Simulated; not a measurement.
**Nb2O5: response to strain**

Take Nb2O5 (space group C2/m, No. 12; a = 12.867 Å, b = 3.820 Å, c = 3.960 Å, α = γ = 90.00°, β = 90.67°; a cell from a computed database, its experimental status unchecked) as the base.

Strains are applied to the cell and any free atomic positions relax.

Calculations: Kohn–Sham DFT with the PBEsol functional, run with PAW and 420 eV plane waves, no spin-orbit coupling, earlier PAW set.

Notes on the quantities. pressure: mean of the normal stresses, compression positive.

```json
[
 {"isotropic strain (%)": "-1.3", "pressure (GPa)": "7.2"},
 {"isotropic strain (%)": "-0.98", "pressure (GPa)": "?"},
 {"isotropic strain (%)": "-0.55", "pressure (GPa)": "2.8"},
 {"isotropic strain (%)": "0", "pressure (GPa)": "0.0"}
]
```

Problem. Fit P = P₀ − Bδ with δ = (1 + ε)³ − 1 to the rows shown and predict the withheld row.

Solution. Least squares on the printed values gives P₀ = -0.1 GPa, B = 188 GPa (a mean over the range) (at held cell shape) (largest residual 0.2 GPa); this predicts 5.4 GPa, and the run gives 5.3 GPa, in agreement.

Whether these cells are dynamically stable was not tested.
